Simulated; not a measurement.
Consider a periodic stack without vacuum, rock-salt TaN (1 1 0) on zinc-blende InP (1 1 0) (film strained to the substrate, faces as cut): substrate slab In8P8, film N12Ta12, surface cells [[0, -1], [1, -1]] and [[1, 0], [1, 2]], film strained by -4.6 and -4.6 %, faces InP/InP and NTa/NTa as cut (like faces can put a slab off its formula). Its start:

```yaml
crystal:
  lattice:
    - [4.21076, 0.00207, -0.17776]
    - [4.21513, 5.95955, -0.00454]
    - [1.26584, 3.80166, 27.96563]
  atoms:
    - { symbol: In, position: [0.64409, 0.95003, 0.12433] }
    - { symbol: In, position: [0.43806, 0.65306, 0.03237] }
    - { symbol: In, position: [0.75704, 0.83825, 0.27336] }
    - { symbol: In, position: [0.69766, 0.39682, 0.19791] }
    - { symbol: In, position: [0.87651, 0.71916, 0.42445] }
    - { symbol: In, position: [0.81681, 0.27894, 0.34887] }
    - { symbol: In, position: [0.85801, 0.72277, 0.59017] }
    - { symbol: In, position: [0.93434, 0.16198, 0.49855] }
    - { symbol: P, position: [0.43132, 0.15958, 0.03557] }
    - { symbol: P, position: [0.39068, 0.70346, 0.12289] }
    - { symbol: P, position: [0.44446, 0.15003, 0.19822] }
    - { symbol: P, position: [0.50661, 0.58866, 0.27355] }
    - { symbol: P, position: [0.56614, 0.02956, 0.34906] }
    - { symbol: P, position: [0.62262, 0.47307, 0.42428] }
    - { symbol: P, position: [0.68390, 0.91220, 0.49937] }
    - { symbol: P, position: [0.86564, 0.23357, 0.58646] }
    - { symbol: N, position: [0.69590, 0.90033, 0.66550] }
    - { symbol: N, position: [0.16130, 0.43592, 0.66934] }
    - { symbol: N, position: [0.46789, 0.62750, 0.71633] }
    - { symbol: N, position: [0.94544, 0.14966, 0.72082] }
    - { symbol: N, position: [0.26694, 0.32774, 0.77845] }
    - { symbol: N, position: [0.73637, 0.85810, 0.78453] }
    - { symbol: N, position: [0.04445, 0.04932, 0.83423] }
    - { symbol: N, position: [0.51622, 0.57756, 0.83772] }
    - { symbol: N, position: [0.83080, 0.76175, 0.89936] }
    - { symbol: N, position: [0.32849, 0.26365, 0.90550] }
    - { symbol: N, position: [0.61064, 0.48076, 0.94796] }
    - { symbol: N, position: [0.11696, 0.97476, 0.94878] }
    - { symbol: Ta, position: [0.95997, 0.63521, 0.72488] }
    - { symbol: Ta, position: [0.46742, 0.12806, 0.71485] }
    - { symbol: Ta, position: [0.15358, 0.94246, 0.65814] }
    - { symbol: Ta, position: [0.68015, 0.41670, 0.65653] }
    - { symbol: Ta, position: [0.52043, 0.07325, 0.84317] }
    - { symbol: Ta, position: [0.04716, 0.54645, 0.84120] }
    - { symbol: Ta, position: [0.72985, 0.36482, 0.78315] }
    - { symbol: Ta, position: [0.25573, 0.83904, 0.77412] }
    - { symbol: Ta, position: [0.12607, 0.46536, 0.96726] }
    - { symbol: Ta, position: [0.62531, 0.96609, 0.96614] }
    - { symbol: Ta, position: [0.32244, 0.77015, 0.89711] }
    - { symbol: Ta, position: [0.82255, 0.26983, 0.89430] }
```

The start was prepared with a machine-learned potential and then 22 steps of this PBE relaxation, so it is already close to the result. The result is one local minimum, with the in-plane cell held and forces under 0.04 eV/Å; the film can end far from its bulk form.

Calculation: PBE (plane waves to 420 eV, PAW). No spin–orbit coupling; the runs are not spin-polarised; PBE gaps are too small against experiment. Its k-point mesh 8×5×1, Fermi–Dirac width 0.05 eV.

Q: Work out the geometry of the relaxed interface from this nearly relaxed start, and say whether the slab allows an estimate of the barrier.

A: 
```
Item                                                                                                                                                                                   Value
--------------------------------------------------------------------------------  ----------------------------------------------------------------------------------------------------------
interface area                                                                                                                                                                       25.1 Å²
period                                                                                                                                                                               27.87 Å
gaps between the outermost planes at the two interfaces                                                                                                                      1.85 and 1.80 Å
In–Ta contacts across the interfaces within 1.22 times the sum of covalent radii                                                                                              9, mean 3.26 Å
P–Ta contacts across the interfaces within 1.22 times the sum of covalent radii                                                                                               4, mean 2.43 Å
In–N contacts across the interfaces within 1.22 times the sum of covalent radii                                                                                               2, mean 2.56 Å
estimate of the barrier                                                           withheld, since the Fermi level falls at or inside a band of the host, which a slab this thin can't settle
```
